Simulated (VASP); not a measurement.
## GaN: energy against the displacement of an atom

GaN (zinc blende, F-43m, 11.355 Å³/atom and stress up to 0.06 GPa in the relaxed cell, cube axes along x, y and z) under a displacement u of the N atom at (1.124, 1.124, 1.124) Å, one of 2 in the cell, and of all its periodic images, along (0, 0, 1). PBEsol in VASP (plane waves, PAW), 600 eV, 12×12×12 Γ-centred mesh, Gaussian smearing 0.05 eV; the cell and the other atoms are held.

Here q stands for square of the displacement and y for E less E0.

| square of the displacement (Å²) | E less E0 (meV/cell) |
|---|---|
| 0.0000 | 0.0 |
| 0.0004 | 2.5 |
| 0.0016 | 9.8 |
| 0.0049 | 29.9 |
| 0.0324 | ? |

Task: Using a straight line, estimate the missing y at q = 0.0324 from the other rows, showing the fit.

Result: Means: q 0.0017250, y 10.55. About the means, the sum of products is 0.090395 and the sum of squares of q is 1.4827e-5; the slope is their ratio. Least squares gives y = 0.03 + 6096·q. Residuals (row less fit): -0.03, 0.03, 0.02, 0.00; standard error 0.03 (degrees of freedom: 2). By symmetry the energy is the same for u and −u. Twice the slope is the force constant of this zone-centre displacement, 12.19 ± 0.02 eV/Å². At the withheld row, y = 0.03 + 6096 × 0.0324 = 197.54 meV/cell. The calculation gives 194.3 meV/cell, 3.24 meV/cell below the prediction (1.7 % of the range of y in the table). The row lies outside the fitted rows, so this is an extrapolation. The scatter of the fitted rows lies at the last printed digit.

A polynomial of degree 2 through the 6 other runs of the series gives 194.3 there, so most of the miss is curvature that the fit leaves out. GaN is here a metastable form; wurtzite is the usual one. Rows are the converged runs of the series near zero and its far end, less any whose ions stayed unrelaxed beside relaxed ones; series whose fitted rows scatter by over a few per cent of the range, as at a crossing or softening among them, aren't shown in this form. Most that stay on the fit to the last digits aren't either.
